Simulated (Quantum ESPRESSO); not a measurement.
# Quantum ESPRESSO run on CrO₂ (P4_2/mnm, 6 atoms in the cell): self-consistent single point

Level of theory: PBE, PSlibrary PAW (PBE) pseudopotentials (plane waves; Quantum ESPRESSO).

Input:

```fortran
&control
   calculation = 'scf'
   prefix = 'pwscf'
   outdir = './tmp'
   pseudo_dir = './'
   tprnfor = .true.
   tstress = .true.
/
&system
   ibrav = 6
   celldm(1) = 8.207178825
   celldm(3) = 0.66086751897
   nat = 6
   ntyp = 2
   ecutwfc = 55
   ecutrho = 495
   occupations = 'smearing'
   smearing = 'fd'
   degauss = 0.0099958
   nspin = 2
   starting_magnetization(1) = 0.214
/
&electrons
   conv_thr = 1.0d-10
   mixing_beta = 0.2
/
ATOMIC_SPECIES
Cr    51.9961  Cr.pbe-spn-kjpaw_psl.1.0.0.UPF
O     15.9990  O.pbe-n-kjpaw_psl.0.1.UPF
ATOMIC_POSITIONS crystal
Cr    0.000000000    0.000000000    0.500000000
Cr    0.500000000    0.500000000    0.000000000
O     0.197260000    0.197260000    0.000000000
O     0.802740000    0.802740000    0.000000000
O     0.302740000    0.697260000    0.500000000
O     0.697260000    0.302740000    0.500000000
K_POINTS automatic
5 5 7  0 0 0
```

Log, with long lists cut:

```
     file Cr.pbe-spn-kjpaw_psl.1.0.0.UPF: wavefunction(s)  3S 3P 3D renormalized
     file O.pbe-n-kjpaw_psl.0.1.UPF: wavefunction(s)  2P renormalized
     G-vector sticks info
     --------------------
     sticks:   dense  smooth     PW     G-vecs:    dense   smooth      PW
     Sum        2637    1185    349                67939    20169    3281

     bravais-lattice index     =            6
     lattice parameter (alat)  =       8.2072  a.u.
     unit-cell volume          =     365.3391 (a.u.)^3
     number of atoms/cell      =            6
     number of atomic types    =            2
     number of electrons       =        52.00
     number of Kohn-Sham states=           31
     kinetic-energy cutoff     =      55.0000  Ry
     charge density cutoff     =     495.0000  Ry
     scf convergence threshold =      1.0E-10
     mixing beta               =       0.2000
     number of iterations used =            8  plain     mixing
     Exchange-correlation= SLA  PW   PBX  PBC
                           (   1   4   3   4   0   0   0)

     crystal axes: (cart. coord. in units of alat)
               a(1) = (   1.000000   0.000000   0.000000 )
               a(2) = (   0.000000   1.000000   0.000000 )
               a(3) = (   0.000000   0.000000   0.660868 )

     reciprocal axes: (cart. coord. in units 2 pi/alat)
               b(1) = (  1.000000  0.000000  0.000000 )
               b(2) = (  0.000000  1.000000  0.000000 )
               b(3) = (  0.000000  0.000000  1.513163 )

     ./Cr.pbe-spn-kjpaw_psl.1.0.0.UPF
     Pseudo is Projector augmented-wave + core cor, Zval = 14.0
     Shape of augmentation charge: PSQ
     Using radial grid of 1183 points,  6 beta functions with:
     Q(r) pseudized with 0 coefficients

     ./O.pbe-n-kjpaw_psl.0.1.UPF
     Pseudo is Projector augmented-wave + core cor, Zval =  6.0
     Shape of augmentation charge: BESSEL
     Using radial grid of 1095 points,  4 beta functions with:
     Q(r) pseudized with 0 coefficients

     atomic species   valence    mass     pseudopotential
     Cr               14.00    51.99610     Cr( 1.00)
     O                 6.00    15.99900     O ( 1.00)

     Starting magnetic structure
     atomic species   magnetization
     Cr              0.214
     O               0.000

     16 Sym. Ops., with inversion, found ( 8 have fractional translation)

   Cartesian axes

     site n.     atom                  positions (alat units)
         1        Cr     tau(   1) = (   0.0000000   0.0000000   0.3304338  )
         2        Cr     tau(   2) = (   0.5000000   0.5000000   0.0000000  )
         3        O      tau(   3) = (   0.1972600   0.1972600   0.0000000  )
         4        O      tau(   4) = (   0.8027400   0.8027400   0.0000000  )
         5        O      tau(   5) = (   0.3027400   0.6972600   0.3304338  )
         6        O      tau(   6) = (   0.6972600   0.3027400   0.3304338  )

     number of k points=    24  Fermi-Dirac smearing, width (Ry)=  0.0100
                       cart. coord. in units 2pi/alat
        k(    1) = (   0.0000000   0.0000000   0.0000000), wk =   0.0057143
        k(    2) = (   0.0000000   0.0000000   0.2161661), wk =   0.0114286
        k(    3) = (   0.0000000   0.0000000   0.4323322), wk =   0.0114286
   [... 21 lines left out ...]

     Dense  grid:    67939 G-vectors     FFT dimensions: (  60,  60,  40)

     Smooth grid:    20169 G-vectors     FFT dimensions: (  40,  40,  30)

     Initial potential from superposition of free atoms

     starting charge      51.9985, renormalised to      52.0000

     Self-consistent Calculation

     iteration #  1     ecut=    55.00 Ry     beta= 0.20
     Davidson diagonalization with overlap
     ethr =  1.00E-02,  avg # of iterations =  2.0

     total energy              =    -662.98754914 Ry
     estimated scf accuracy    <       2.52510647 Ry

     total magnetization       =     4.00 Bohr mag/cell
     absolute magnetization    =     4.27 Bohr mag/cell

     iteration #  2     ecut=    55.00 Ry     beta= 0.20
     Davidson diagonalization with overlap
     ethr =  4.86E-03,  avg # of iterations =  2.2

     total energy              =    -663.25197123 Ry
     estimated scf accuracy    <       0.18094061 Ry

     total magnetization       =     4.00 Bohr mag/cell
     absolute magnetization    =     4.58 Bohr mag/cell

     iteration #  3     ecut=    55.00 Ry     beta= 0.20
     Davidson diagonalization with overlap
     ethr =  3.48E-04,  avg # of iterations =  4.4

     total energy              =    -663.27805105 Ry
     estimated scf accuracy    <       0.23649983 Ry

     total magnetization       =     4.00 Bohr mag/cell
     absolute magnetization    =     4.68 Bohr mag/cell

   [... 18 blocks of this kind left out ...]

     iteration # 22     ecut=    55.00 Ry     beta= 0.20
     Davidson diagonalization with overlap
     ethr =  2.34E-13,  avg # of iterations =  4.3

     total energy              =    -663.35944807 Ry
     estimated scf accuracy    <          2.7E-10 Ry

     total magnetization       =     3.99 Bohr mag/cell
     absolute magnetization    =     4.42 Bohr mag/cell

     iteration # 23     ecut=    55.00 Ry     beta= 0.20
     Davidson diagonalization with overlap
     ethr =  2.34E-13,  avg # of iterations =  3.0

     Magnetic moment per site  (integrated on atomic sphere of radius R)
     atom   1 (R=0.177)  charge= 10.4911  magn=  1.6724
     atom   2 (R=0.177)  charge= 10.4911  magn=  1.6724
     atom   3 (R=0.177)  charge=  5.2062  magn= -0.0413
     atom   4 (R=0.177)  charge=  5.2062  magn= -0.0413
     atom   5 (R=0.177)  charge=  5.2062  magn= -0.0413
     atom   6 (R=0.177)  charge=  5.2062  magn= -0.0413

     End of self-consistent calculation

 ------ SPIN UP ------------

          k = 0.0000 0.0000 0.0000 (  2521 PWs)   bands (ev):

   -61.7058 -61.6984 -33.1036 -33.1036 -32.9839 -32.9839 -32.9275 -32.9089
    -8.4719  -6.6488  -6.0857  -6.0857   3.7083   4.3523   4.8009   6.0782
     6.0782   7.6598   7.6598   8.0905   9.9628  10.1377  10.4179  10.4179
    10.4589  10.6299  10.6299  10.6352  11.0620  13.1430  13.1954

          k = 0.0000 0.0000 0.2162 (  2529 PWs)   bands (ev):

   -61.7023 -61.6956 -33.0990 -33.0990 -32.9792 -32.9792 -32.9643 -32.9478
    -8.2598  -6.5744  -6.1443  -6.1443   3.9956   4.5522   5.0490   5.8820
     5.8820   7.3825   8.0526   8.0526   8.7517   9.4467   9.4467  10.5299
    10.7357  10.7908  10.8768  11.4892  11.4892  13.0180  13.5092

   [... 22 blocks of this kind left out ...]

 ------ SPIN DOWN ----------

          k = 0.0000 0.0000 0.0000 (  2521 PWs)   bands (ev):

   -59.5110 -59.5024 -31.1470 -31.1470 -30.8068 -30.8068 -30.6138 -30.5918
    -8.4542  -6.6580  -6.1145  -6.1145   4.1362   4.8736   5.1136   6.4895
     6.4895   7.6724   7.6724   8.1390   9.9477  10.3191  10.3191  10.7801
    12.6399  12.6730  12.9323  12.9323  12.9898  14.5677  14.9100

          k = 0.0000 0.0000 0.2162 (  2529 PWs)   bands (ev):

   -59.5071 -59.4994 -31.1431 -31.1431 -30.7996 -30.7996 -30.6558 -30.6364
    -8.2431  -6.5845  -6.1731  -6.1731   4.4030   5.0462   5.3625   6.2527
     6.2527   7.5417   8.0988   8.0988   9.1185   9.8340   9.8340  10.5847
    12.6090  13.1158  13.1216  13.2648  13.2648  14.7700  14.8932

   [... 22 blocks of this kind left out ...]

     the Fermi energy is    11.8664 ev

!    total energy              =    -663.35944849 Ry
     estimated scf accuracy    <          2.1E-11 Ry
     smearing contrib. (-TS)   =      -0.00810842 Ry
     internal energy E=F+TS    =    -663.35134007 Ry

     The total energy is F=E-TS. E is the sum of the following terms:
     one-electron contribution =    -189.21758693 Ry
     hartree contribution      =     124.15926132 Ry
     xc contribution           =     -74.43299306 Ry
     ewald contribution        =    -337.27387960 Ry
     one-center paw contrib.   =    -186.58614180 Ry

     total magnetization       =     3.99 Bohr mag/cell
     absolute magnetization    =     4.42 Bohr mag/cell

     convergence has been achieved in  23 iterations

     Forces acting on atoms (cartesian axes, Ry/au):

     atom    1 type  1   force =     0.00000000    0.00000000    0.00000000
     atom    2 type  1   force =     0.00000000    0.00000000    0.00000000
     atom    3 type  2   force =     0.00254788    0.00254788   -0.00000000
     atom    4 type  2   force =    -0.00254788   -0.00254788   -0.00000000
     atom    5 type  2   force =    -0.00254788    0.00254788    0.00000000
     atom    6 type  2   force =     0.00254788   -0.00254788    0.00000000

     Total force =     0.007207     Total SCF correction =     0.000001

          total   stress  (Ry/bohr**3)                   (kbar)     P=      175.23
   0.00116780   0.00000000   0.00000000          171.79        0.00        0.00
   0.00000000   0.00116780   0.00000000            0.00      171.79        0.00
   0.00000000   0.00000000   0.00123792            0.00        0.00      182.10

   JOB DONE.
```

The run converged in 23 iterations.

The starting cell comes from a database of computed structures (which also holds hypothetical and non-ambient phases and stackings), without a prior relaxation at this level. Its lattice was rescaled by a random factor within 2.5 % of one. The magnetic order is the one reached from the typed start; others were not searched systematically. With a pressure of about 18 GPa the cell is away from its equilibrium volume at this level.

Cost on one core of a shared machine: roughly 2 min.
